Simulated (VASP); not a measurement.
# BP: transverse stress against strain

BP (zinc blende, F-43m, 11.746 Å³/atom and stress up to 0.01 GPa in the relaxed cell, cube axes along x, y and z) under a strain ε along a cube axis (axis z), the other axes held. PBE in VASP (plane waves, PAW), 600 eV, 12×12×12 Γ-centred mesh, Gaussian smearing 0.05 eV; ions are relaxed, or left where forces stay under 0.02 eV/Å, within the symmetry of each cell. Stress is positive for a compressed cell.

Here s stands for strain and y for stress xx.

```csv
strain (%),stress xx (GPa)
-3.00,?
-1.50,1.18
-1.00,0.77
-0.50,0.38
0.00,0.00
0.50,-0.35
1.00,-0.69
1.50,-1.01
```

Fit y of the 7 rows that show it with a straight line. Means: s 0, y 0.040. About the means, the sum of products is -5.1100 and the sum of squares of s is 7.0000; the slope is their ratio. Least squares gives y = 0.040 - 0.7300·s. Residuals (row less fit): 0.045, 0.000, -0.025, -0.040, -0.025, 0.000, 0.045; standard error 0.037 (degrees of freedom: 5). The slope gives the elastic constant C12 = 73 ± 1 GPa (± standard error of the fit, which holds the terms cut off).

Problem. What does the fit predict for y at s = -3.00, and how far is the calculated value from it?

Solution. y = 0.040 - 0.7300 × (-3.0) = 2.230 GPa. The calculation gives 2.55 GPa, 0.320 GPa above the prediction (9.0 % of the range of y in the table). The row lies outside the fitted rows, so this is an extrapolation. From the scatter of the fitted rows alone, a prediction at this place has a standard error of 0.058 GPa, so the miss is 5.5 times that.

A polynomial of degree 2 through the 12 other runs of the series gives 2.54 there, so most of the miss is curvature that the fit leaves out. Rows are the converged runs of the series near zero and its far end, less any whose ions stayed unrelaxed beside relaxed ones; series whose fitted rows scatter by over a few per cent of the range, as at a crossing or softening among them, aren't shown in this form. Most that stay on the fit to the last digits aren't either.
